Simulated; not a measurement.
# What 7 layers does to MgS

The reference is MgS in the rock salt structure (space group Fm-3m, No. 225; a = 5.230 Å). Axes: x, y, z lie along the cube axes.

Perturbation: a free-standing slab of 7 layers (14 atoms, 2 a layer) is cut normal to the z axis, with 15 Å of vacuum and the in-plane cell held at bulk.

All numbers come from Kohn–Sham DFT with the PBE functional, run with PAW and 420 eV plane waves, no SOC. k-mesh 9×9×1 (Γ-centred); smearing 0.05 eV (Fermi–Dirac), for the changed cell.

| quantity | base | changed | shift |
|---|---|---|---|
| layer's space group (with vacuum) | – | P4/mmm (No. 123) | – |
| shortest interatomic distance | 2.615 Å | 2.514 Å | -0.101 Å |
| band gap | 2.76 eV | 2.70 eV | -0.06 eV |
| gap character | – | indirect, Γ → M | – |
| smallest direct gap | 3.60 eV | 2.98 eV | -0.628 eV |
| valence-band top at Γ (three highest levels, from the VBM) | 0.00, 0.00, 0.00 eV | 0.00, 0.00, -0.20 eV | – |
| excess energy per area of both faces (slab less bulk energy over the cell's area: twice a surface energy) | – | 0.80 J/m² | – |
| thickness between the outermost nuclei | – | 15.84 Å | – |
| change of the spacing d12 from its bulk value of 2.615 Å | – | -1.6 % | – |
| change of the spacing d23 from its bulk value of 2.615 Å | – | +0.8 % | – |

Cost of the whole job for the changed cell (relaxation, final SCF and bands): about 3 core-minutes (a rough figure).

Slab and bulk use different k-meshes, which limits the precision of the excess energy. Whether these cells are dynamically stable was not tested. k-point labels follow each cell's own Brillouin zone.
